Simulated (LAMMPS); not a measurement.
Simulation of a symmetric tilt boundary about [001] in Ge (diamond structure), boundary plane (410).

All values are model results, not measurements: classical MD, pair style tersoff, file SiCGe.tersoff (SiCGe.tersoff-Si(D)-Ge), run in LAMMPS.

Σ17, energy 0.98 J/m² at 0 K; heated in steps, 60 ps sampled at each, free outer surfaces; the grains kept their order at every step shown. This potential melts Ge well above the real melting point, so the steps don't show how the boundary behaves close to the model's own melting.

```csv
T (K),disordered width (Å),disordered share in the grains
606,3.7,0.00
848,3.7,0.00
969,3.8,0.00
1090,?,0.00
1175,?,0.00
```

**Question.** Complete the blanks.

**Answer.** 
- 1175, disordered width (Å): 3.9
- 1090, disordered width (Å): 3.9
